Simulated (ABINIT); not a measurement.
A working ABINIT input for K2NaMoBr6 (Fm-3m, 10 atoms in the cell) (DFT, PBEsol, plane waves, PAW (JTH v2.0 PBE PAW, files made for PBE)):

```
# K2NaMoBr6, JTH v2.0 PBE PAW
pp_dirpath "./"
pseudos "K.GGA_PBE-JTH.xml, Na.GGA_PBE-JTH.xml, Mo.GGA_PBE-JTH.xml, Br.GGA_PBE-JTH.xml"
acell 14.6816628682 14.6816628682 14.6816628682
rprim
        -0.0000000000    0.7071067812    0.7071067812
         0.7071067812   -0.0000000000    0.7071067812
         0.7071067812    0.7071067812   -0.0000000000
natom 10
ntypat 4
znucl 19 11 42 35
typat 1 1 2 3 4 4 4 4 4 4
xred
         0.7500000000    0.7500000000    0.7500000000
         0.2500000000    0.2500000000    0.2500000000
         0.5000000000    0.5000000000    0.5000000000
         0.0000000000    0.0000000000    0.0000000000
         0.7627800000    0.2372200000    0.2372200000
         0.2372200000    0.7627800000    0.7627800000
         0.2372200000    0.7627800000    0.2372200000
         0.7627800000    0.2372200000    0.7627800000
         0.2372200000    0.2372200000    0.7627800000
         0.7627800000    0.7627800000    0.2372200000
ecut 30 Ha
pawecutdg 60 Ha
ixc -116133
nsppol 2
spinat
      0 0 0
      0 0 0
      0 0 0
      0 0 2
      0 0 0
      0 0 0
      0 0 0
      0 0 0
      0 0 0
      0 0 0
occopt 7
tsmear 0.02 eV
nband 54
kptopt 1
ngkpt 2 2 2
nshiftk 1
shiftk 0.5 0.5 0.5
chksymbreak 0
nstep 80
tolvrs 1.0e-11
prtwf 0
prtden 0
```

The run converged in 22 iterations: free energy E − TS -6960.16 eV; pressure -1.47 GPa; largest force (vector length) 0.268 eV/Å; size of the cell's spin moment 3.00 μB; site moments (μB, in the program's spheres or projections) K 0.00, K 0.00, Na 0.00, Mo 2.08, Br 0.02, Br 0.02, Br 0.02, Br 0.02, Br 0.02, Br 0.02. Each of these slips is then made, one at a time:

(1)
```diff
-nstep 80
+nstep 4
```

(2)
```diff
+toldfe 1.0e-08
```

### Question
How does each altered input end?

### Answer

(1) An iteration limit that is too low. The run ended unconverged after 4 iterations.

(2) Two stopping criteria at once. The program stopped before any SCF iteration.
```
Only one of the tolXXX variables may be defined at once.
Action: check values of tolvrs, toldfe, tolrff and toldff.
```

The starting cell comes from a database of computed structures (which also holds hypothetical and non-ambient phases and stackings), without a prior relaxation at this level. With one magnetic atom in the cell only a parallel order is possible. The potentials were made for another functional than the one used.

Left out of this page: 3 runs of the series with a known weakness of the program.
